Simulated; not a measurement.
Consider this model of amorphous Ti20O41Na2.

```
CELL_PARAMETERS angstrom
      9.48689    -0.03182    -0.14830
     -0.03182     8.61816    -0.17204
     -0.14830    -0.17204     9.52029
ATOMIC_POSITIONS crystal
  Ti 0.97455 0.64338 0.32676
  Ti 0.29664 0.43124 0.92900
  Ti 0.96830 0.44324 0.99582
  Ti 0.55570 0.29359 0.11782
  Ti 0.05789 0.79049 0.76692
  Ti 0.34225 0.06674 0.31032
  Ti 0.99463 0.09244 0.14425
  Ti 0.28547 0.72919 0.50134
  Ti 0.47066 0.68844 0.13759
  Ti 0.81441 0.77137 0.00909
  Ti 0.55499 0.43564 0.75631
  Ti 0.55271 0.50378 0.38901
  Ti 0.04916 0.00853 0.49016
  Ti 0.63219 0.15778 0.55557
  Ti 0.33493 0.99563 0.99427
  Ti 0.86405 0.33379 0.34993
  Ti 0.57879 0.83705 0.73964
  Ti 0.76371 0.14094 0.88879
  Ti 0.11843 0.14115 0.80740
  Ti 0.22936 0.44725 0.28681
  O  0.63032 0.63202 0.75606
  O  0.18169 0.92210 0.86722
  O  0.47160 0.92366 0.88625
  O  0.17246 0.03531 0.13901
  O  0.80287 0.20416 0.49668
  O  0.91947 0.61214 0.13604
  O  0.96601 0.12888 0.93385
  O  0.81583 0.37664 0.90344
  O  0.33446 0.62860 0.99479
  O  0.55808 0.69984 0.33533
  O  0.66459 0.95253 0.60735
  O  0.17274 0.41110 0.10256
  O  0.14424 0.68381 0.62364
  O  0.75432 0.91410 0.87227
  O  0.04909 0.43696 0.38179
  O  0.95403 0.67159 0.88621
  O  0.43535 0.47279 0.21198
  O  0.87744 0.91931 0.13614
  O  0.42098 0.80138 0.61908
  O  0.10533 0.38490 0.84602
  O  0.68483 0.14920 0.05145
  O  0.51128 0.39233 0.95455
  O  0.99084 0.12828 0.34380
  O  0.94898 0.83153 0.41600
  O  0.97788 0.94812 0.67983
  O  0.62813 0.21027 0.75675
  O  0.50880 0.08183 0.40856
  O  0.65992 0.34389 0.28352
  O  0.64236 0.70043 0.05971
  O  0.17696 0.66579 0.31043
  O  0.39530 0.88014 0.16763
  O  0.29201 0.18515 0.89843
  O  0.35898 0.53288 0.45693
  O  0.81430 0.53760 0.40491
  O  0.12820 0.16719 0.62172
  O  0.57590 0.38498 0.55924
  O  0.36613 0.45558 0.74558
  O  0.41828 0.15666 0.13592
  O  0.91716 0.30452 0.15739
  O  0.27163 0.25111 0.35799
  O  0.22728 0.93961 0.43630
  Na 0.71397 0.89482 0.36144
  Na 0.17108 0.41515 0.60270
```

Methods: PBE, scalar-relativistic without spin-orbit coupling; r2SCAN, scalar-relativistic without spin-orbit coupling; HSE06, scalar-relativistic without spin-orbit coupling. Neutral PBE cell, which sets geometry, pressure and energy: sampling: a 2×2×2 Γ-centred mesh; Fermi-Dirac width 0.02 eV; no spin polarisation. Exact exchange is cut at the faces of this 9 Å cell, which leaves hybrid gaps a finite-size error.

Preparation: random packing, a CHGNet melt and quench, and a DFT relaxation. O atoms were pushed apart during the dynamics, to hinder bonds among them. The hot cell started wider than the set density and was brought back towards it in steps. It is the lowest in DFT energy of 2 quenches. It is a model cell: composition and starting density were chosen by hand, and all elements were melted together. No dispersion term was used. The simulated quench is rapid and tends to freeze in more defects than a deposited or slowly cooled glass has. One small periodic cell is one sample of the glass; other quenches scatter about these values. The volume was held where the preparation left it and the shape relaxed.

Task: Give the pressure and the spacing of the highest filled and lowest empty levels.

Result: 
| Property | Value |
|---|---|
| Pressure on a 2×2×2 Γ-centred mesh | 2.22 GPa |
| Largest force and stress component on that mesh (the relaxation ran on the zone centre alone) | 0.12 eV/Å and 2.3 GPa |
| Level gap on a 2×2×2 Γ-centred mesh (PBE) | 2.74 eV |
| Level gap at the zone centre (PBE) | 2.82 eV |
| Level gap at the zone centre (r2SCAN) | 3.16 eV |
| Level gap at the zone centre (HSE06) | 4.35 eV |
| Distance between the nearest levels spread over more than a fifth of the atoms or a third of the atoms of their main element (six at least) (PBE, zone centre) | 2.87 eV |

Task: At PBE and the zone centre, how localised are the states just below and above the Fermi level (participation number: the atoms over which a state spreads)?

Result: The highest filled state is spread over 9.3 atoms' worth, largest on O31, with weights by element (charge in smoothed Voronoi cells) O 0.94, Ti 0.06, Na 0.00. The lowest empty state is spread over 18.5 atoms' worth, largest on Ti18, with weights by element (charge in smoothed Voronoi cells) Ti 0.81, O 0.19, Na 0.00.

At PBE the levels at the filled edge of the gap are localised (band-tail or defect states).

Bonds are counted up to Ti-Ti 3.12 Å, Ti-O 2.56 Å, Ti-Na 3.39 Å, O-O 1.58 Å, O-Na 2.78 Å, Na-Na 3.65 Å. Two cations that share two anions don't count as bonded, nor two that share one unless they lie closer than Ti-Ti 3.04 Å, Ti-Na 3.30 Å, Na-Na 3.55 Å.

Added carriers, by the program with PBE, scalar-relativistic without spin-orbit coupling on the zone centre alone. Charged cells keep the cell fixed and stand in a uniform background, with no image correction, at a width of 0.01 eV; where the count is odd the moment is locked at 1 μB, unless the neutral cell bore moments. Each starts from the undistorted neutral geometry alone. PBE's self-interaction favours spread-out carriers, so it can miss traps that a hybrid finds.

Task: What happens at PBE when the cell takes an extra electron and the atoms relax?

Result: Relaxation lowers the charged cell by 0.04 eV. The largest moves are O25 0.04 Å, Ti10 0.03 Å, O21 0.03 Å, O46 0.03 Å. The level that holds the added charge spreads over 18.5 atoms' worth, most on Ti18 (weight 0.13): a carrier spread over the cell. No bond crosses its cut-off with a change of over 0.15 Å (metal-metal contacts aside). Made neutral again at that geometry, the cell lies +0.05 eV from the neutral start.

Task: What happens at PBE when the cell takes a hole and the atoms relax?

Result: Relaxation lowers the charged cell by 0.23 eV. The largest moves are O39 0.15 Å, Ti14 0.13 Å, Ti17 0.12 Å, O23 0.12 Å. The level that was emptied spreads over 2.9 atoms' worth, most on O31 (weight 0.56): a localised (trapped) carrier, which neighbours of that atom can share. No bond crosses its cut-off with a change of over 0.15 Å (metal-metal contacts aside). Made neutral again at that geometry, the cell lies +0.69 eV from the neutral start.
